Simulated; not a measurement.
Take KTaO$_{3}$ in the cubic perovskite structure (space group Pm-3m, No. 221; a = 3.9901 Å) as the base. Axes: x, y, z lie along the cube axes.

Modification: biaxial strain −1.65 %, plane normal [001], relaxed out of plane (Cartesian); in-plane vectors clamped, the third vector and the atoms free.

Computed with Kohn–Sham DFT with the r2SCAN functional, run with PAW and 500 eV plane waves, scalar-relativistic without spin-orbit coupling.

Problem. Give the band edges at the high-symmetry points of the new zone, measured from its valence-band maximum.

Solution. 
| point | valence edge (eV) | conduction edge (eV) |
|---|---|---|
| Γ | -0.62 | 2.67 |
| X | -0.84 | 2.84 |
| M | -0.08 | 5.77 |
| Z | -0.91 | 2.85 |
| R | -0.05 | 5.47 |
| A | 0.00 | 7.11 |

The gap is 2.67 eV, indirect, A → Γ.

With Ta present, leaving out spin-orbit coupling can change the band edges. Whether these cells are dynamically stable was not tested. Labels are those of the standard path for the cell's own space group.
